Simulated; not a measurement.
Consider a periodic stack without vacuum, hcp Y (0 0 1) on wurtzite GaN (0 0 1) (film strained to the substrate, started from cuts of the bulks and a machine-learned relaxation; slabs Ga24N24 and Y12, which can lie off the formulas): substrate slab Ga24N24, film Y12, surface cells [[0, -2], [2, 0]] and [[-2, -1], [-1, -2]], film strained by +1.6 and +1.6 %, outermost planes N/Ga and Y/Y as cut, which need not be the usual terminations and can put a slab off its formula. Its start:

```yaml
crystal:
  lattice:
    - [6.43695, 0.00000, 0.01233]
    - [3.21848, 5.57457, 0.00133]
    - [-1.69215, 2.06732, 26.60581]
  atoms:
    - { symbol: Ga, position: [0.36689, 0.30791, 0.06202] }
    - { symbol: Ga, position: [0.87193, 0.29202, 0.06069] }
    - { symbol: Ga, position: [0.37761, 0.81538, 0.06343] }
    - { symbol: Ga, position: [0.87513, 0.79442, 0.06226] }
    - { symbol: Ga, position: [0.24470, 0.10225, 0.16072] }
    - { symbol: Ga, position: [0.74483, 0.10086, 0.15994] }
    - { symbol: Ga, position: [0.24502, 0.59939, 0.16070] }
    - { symbol: Ga, position: [0.74708, 0.59876, 0.16066] }
    - { symbol: N, position: [0.39934, 0.27681, 0.13568] }
    - { symbol: N, position: [0.90222, 0.27820, 0.13436] }
    - { symbol: N, position: [0.40196, 0.77630, 0.13543] }
    - { symbol: N, position: [0.90116, 0.77398, 0.13556] }
    - { symbol: N, position: [0.20552, 0.13437, 0.02676] }
    - { symbol: N, position: [0.69307, 0.14452, 0.03956] }
    - { symbol: N, position: [0.17890, 0.64022, 0.03114] }
    - { symbol: N, position: [0.66923, 0.67393, 0.02207] }
    - { symbol: Ga, position: [0.45452, 0.23140, 0.25856] }
    - { symbol: Ga, position: [0.95399, 0.23177, 0.25862] }
    - { symbol: Ga, position: [0.45410, 0.73173, 0.25869] }
    - { symbol: Ga, position: [0.95364, 0.73220, 0.25859] }
    - { symbol: Ga, position: [0.32959, 0.02887, 0.35671] }
    - { symbol: Ga, position: [0.83036, 0.03049, 0.35597] }
    - { symbol: Ga, position: [0.32948, 0.52940, 0.35600] }
    - { symbol: Ga, position: [0.82872, 0.52963, 0.35661] }
    - { symbol: N, position: [0.48594, 0.20428, 0.33208] }
    - { symbol: N, position: [0.98633, 0.20583, 0.33206] }
    - { symbol: N, position: [0.48553, 0.70527, 0.33212] }
    - { symbol: N, position: [0.98511, 0.70523, 0.33209] }
    - { symbol: N, position: [0.27639, 0.07415, 0.23375] }
    - { symbol: N, position: [0.77675, 0.07453, 0.23335] }
    - { symbol: N, position: [0.27654, 0.57415, 0.23385] }
    - { symbol: N, position: [0.77658, 0.57398, 0.23375] }
    - { symbol: Ga, position: [0.54302, 0.15786, 0.45282] }
    - { symbol: Ga, position: [0.04252, 0.16301, 0.45651] }
    - { symbol: Ga, position: [0.53645, 0.65832, 0.45613] }
    - { symbol: Ga, position: [0.03591, 0.66396, 0.45272] }
    - { symbol: Ga, position: [0.47160, 0.92822, 0.56316] }
    - { symbol: Ga, position: [0.98048, 0.94908, 0.56115] }
    - { symbol: Ga, position: [0.37470, 0.39039, 0.55500] }
    - { symbol: Ga, position: [0.87682, 0.52609, 0.56347] }
    - { symbol: N, position: [0.59154, 0.11496, 0.52536] }
    - { symbol: N, position: [0.08530, 0.14981, 0.53258] }
    - { symbol: N, position: [0.55186, 0.62169, 0.53289] }
    - { symbol: N, position: [0.06118, 0.64420, 0.52489] }
    - { symbol: N, position: [0.36268, 0.00049, 0.43017] }
    - { symbol: N, position: [0.86555, 0.00631, 0.42908] }
    - { symbol: N, position: [0.36097, 0.50220, 0.42929] }
    - { symbol: N, position: [0.85830, 0.50428, 0.43015] }
    - { symbol: Y, position: [0.51362, 0.53599, 0.63708] }
    - { symbol: Y, position: [0.17340, 0.18364, 0.63918] }
    - { symbol: Y, position: [0.83726, 0.85703, 0.65049] }
    - { symbol: Y, position: [0.23186, 0.81292, 0.75078] }
    - { symbol: Y, position: [0.88056, 0.47089, 0.75025] }
    - { symbol: Y, position: [0.53474, 0.16713, 0.74989] }
    - { symbol: Y, position: [0.59712, 0.43785, 0.85967] }
    - { symbol: Y, position: [0.24896, 0.11787, 0.85566] }
    - { symbol: Y, position: [0.91818, 0.78401, 0.85388] }
    - { symbol: Y, position: [0.31917, 0.73229, 0.96385] }
    - { symbol: Y, position: [0.97297, 0.45839, 0.96761] }
    - { symbol: Y, position: [0.58002, 0.05854, 0.96681] }
```

The start was prepared with a machine-learned potential, and the result is one local minimum, with the in-plane cell held and forces under 0.04 eV/Å; the film can end far from its bulk form.

These are PBE (plane waves to 420 eV, PAW) values and carry that method's errors. Scalar-relativistic, without spin–orbit coupling; the runs are not spin-polarised; PBE gaps are too small against experiment. Its k-point mesh 5×5×1, Fermi–Dirac width 0.05 eV.

Problem. Predict the relaxed interface.

Solution. 
* **period**: 27.04 Å
* **heights between the nearest atoms of the two slabs at the two interfaces**: 2.39 and 1.68 Å
* **Ga–Y contacts across the interfaces within 1.22 times the sum of covalent radii**: 17, mean 3.26 Å
* **N–Y contacts across the interfaces within 1.22 times the sum of covalent radii**: 8, mean 2.62 Å
